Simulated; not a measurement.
A structure of Ir 3C slid on a slip plane off equilibrium:

```
CELL_PARAMETERS angstrom
      2.73769     0.00000     0.00000
     -1.36884     2.37091     0.00000
      0.54754     0.00000    20.11782
ATOMIC_POSITIONS crystal
  Ir 0.00000 0.00000 0.00000
  Ir 0.31111 0.66666 0.11111
  Ir 0.62222 0.33333 0.22222
  Ir 0.93333 0.00000 0.33333
  Ir 0.24444 0.66666 0.44444
  Ir 0.55556 0.33333 0.55556
  Ir 0.86667 0.00000 0.66667
  Ir 0.17778 0.66666 0.77778
  Ir 0.48889 0.33333 0.88889
```

All values below come from PBE (plane waves to 420 eV, PAW). No spin–orbit coupling. Its k-point mesh 27×27×5, Fermi–Dirac width 0.1 eV.

What forces act on the atoms (eV/Å, in the order given)?


```
atom      Fx      Fy      Fz
----  ------  ------  ------
Ir1   -0.767  -0.541   1.180
Ir2   -0.141  -0.005  -0.005
Ir3   -0.061  -0.006  -0.011
Ir4    0.009  -0.001  -0.005
Ir5    0.000   0.000   0.000
Ir6   -0.009   0.001   0.005
Ir7    0.061   0.006   0.011
Ir8    0.141   0.005   0.005
Ir9    0.767   0.541  -1.180
```
